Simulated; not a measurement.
System: WSe2 (P-6m2, No. 187, 3 atoms in the cell; start mp-1023936; a measured phase of this formula has another space group). Method: r²SCAN (plane waves, PAW).

Settings: plane-wave cutoff 500 eV, 18×18×1 k mesh (along the axes of the cell as run), Fermi–Dirac smearing 0.05 eV, no spin polarisation, scalar-relativistic PAW data made under PBE.

Cell (relaxed at this level):

```
CELL_PARAMETERS angstrom
      3.31349     0.00000     0.00000
     -1.65674     2.86957     0.00000
      0.00000     0.00000    16.65834
ATOMIC_POSITIONS crystal
  W  0.00000 0.00000 0.00000
  Se 0.33333 0.66667 0.09975
  Se 0.33333 0.66667 0.90025
```

Question: Predict the band gap.

Answer: 
- band gap = 1.65 eV (on the SCF k mesh)

Note: the relaxation could not lower the start's symmetry, so the cell can be a saddle point above a distorted one; the cell holds one layer per 16.66 Å along c, so it is in effect an isolated monolayer: the gap is the monolayer's, not that of bulk WSe2, and the c axis is no equilibrium layer spacing.

Spin–orbit coupling is not included.

Static lattice: no zero-point or thermal effects.

It cost about 100 core-seconds (a rough figure) of CPU time.

A start named mp-… is a Materials Project structure, which need not be a measured phase.
